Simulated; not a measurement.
Base system: AlAs in the zinc blende structure (space group F-43m, No. 216).

```
CELL_PARAMETERS angstrom
      0.00000     2.86406     2.86406
      2.86406     0.00000     2.86406
      2.86406     2.86406     0.00000
ATOMIC_POSITIONS crystal
  As 0.75000 0.75000 0.75000
  Al 0.00000 0.00000 0.00000
```

Cartesian axes are those of the cell as printed.

The values are results of PBE (PAW; 420 eV plane waves; no spin-orbit coupling), earlier PAW set, not measurements.

Before the change:

The band gap comes out as 1.50 eV.

It is then changed as follows: a free-standing slab of 4 layers (8 atoms, 2 a layer) is cut normal to [110], with 15 Å of vacuum and the in-plane cell held at bulk.

Question: What does the calculation give for the band gap after the change?

Answer: The band gap shrinks by 0.298 eV, from 1.50 eV to 1.21 eV.

Question: What happens to the excess energy per area of both faces?

Answer: The excess energy per area of both faces (slab less bulk energy over the cell's area: twice a surface energy) amounts to 1.40 J/m².

Slab and bulk use different k-meshes, which limits the precision of the excess energy. Stability against distortions was not tested.
